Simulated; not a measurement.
# Cubic perovskite TlCdF3

Method: HSE06 (PAW).

Run with plane-wave cutoff 460 eV, 6×6×6 k mesh, Fermi–Dirac smearing 0.01 eV, scalar-relativistic PAW data made under PBE.

Cell (relaxed at this level):

```cif
data_CdF3Tl
_chemical_formula_sum 'Tl1 Cd1 F3'
_space_group_name_H-M_alt 'Pm-3m'
_space_group_IT_number 221
_space_group_name_Hall '-P 4 2 3'
_cell_length_a 4.44843
_cell_length_b 4.44843
_cell_length_c 4.44843
_cell_angle_alpha 90.000
_cell_angle_beta 90.000
_cell_angle_gamma 90.000
loop_
_atom_site_label
_atom_site_type_symbol
_atom_site_symmetry_multiplicity
_atom_site_Wyckoff_symbol
_atom_site_fract_x
_atom_site_fract_y
_atom_site_fract_z
_atom_site_occupancy
Tl1 Tl 1 a 0.00000 0.00000 0.00000 1
Cd1 Cd 1 b 0.50000 0.50000 0.50000 1
F1 F 3 c 0.00000 0.50000 0.50000 1
```

For cubic perovskite TlCdF3, the bulk modulus is 61.7 GPa and the band gap comes out as 5.45 eV (on the SCF k mesh). The smallest direct gap on the k points sampled is 5.52 eV and the Γ–Γ gap is 8.57 eV. The pressure derivative B′ of the bulk modulus comes out as 4.9.

Spin–orbit coupling is not included; with these elements it can move the gap by several tenths of an eV or more.

The computed numbers hold no vibrational or temperature effects.

The result took about 17 core-minutes (a rough figure).

The program is a quantum-chemistry and plane-wave code.
